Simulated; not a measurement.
SnS$_{2}$ (P-3m1): band-edge transport data

Input:

```yaml
crystal:
  lattice:
    - [3.62597, 0.00000, 0.00000]
    - [-1.81299, 3.14018, 0.00000]
    - [0.00000, 0.00000, 5.57423]
  atoms:
    - { symbol: Sn, position: [0.00000, 0.00000, 0.00000] }
    - { symbol: S, position: [0.33333, 0.66667, 0.26440] }
    - { symbol: S, position: [0.66667, 0.33333, 0.73560] }
```

Level of theory: PBEsol+D3BJ, rigid bands (plane waves, PAW, scalar-relativistic). Cell: cell and atoms relaxed with PBEsol+d3bj.

* **band gap**: 0.95 eV
* **electron conductivity mass (300 K, dilute)**: 0.34 (x), 0.34 (y), 0.33 (z) mₑ
* **hole conductivity mass (300 K, dilute)**: 2.5 (x), 2.5 (y), 0.26 (z) mₑ
* **effective density of states N_c (300 K)**: 3.4e19 cm⁻³
* **effective density of states N_v (300 K)**: 1.3e20 cm⁻³
* **density-of-states mass, electrons**: 1.22 mₑ
* **density-of-states mass, holes**: 2.9 mₑ
* **Seebeck coefficient, n-type 1e19 cm⁻³, 300 K**: -321 μV/K
* **best n-type power factor at 300 K for τ = 10 fs (best axis; densities from 1e16 to 1e21 cm⁻³ tried, whether or not they can be reached)**: 16.9 μW/(cm·K²) at 1e20 cm⁻³
* **Seebeck coefficient, p-type 1e19 cm⁻³, 300 K**: 401 μV/K
* **best p-type power factor at 300 K for τ = 10 fs (best axis; densities from 1e16 to 1e21 cm⁻³ tried, whether or not they can be reached)**: 34 μW/(cm·K²) at 1e20 cm⁻³

Rigid bands; masses and Seebeck coefficients take one relaxation time τ for all states and one kind of carrier; polarons and phonon drag are left out. Spin-orbit coupling is left out; where it splits the top of the valence band, N_v and the p-type Seebeck coefficient come out somewhat high without it. Geometry: cell and atoms relaxed with PBEsol+D3(BJ).

PBEsol with a dispersion correction tends to overbind, so the cell can be several per cent short, in bad cases over ten, which usually narrows a gap: SnS2 (P-3m1).
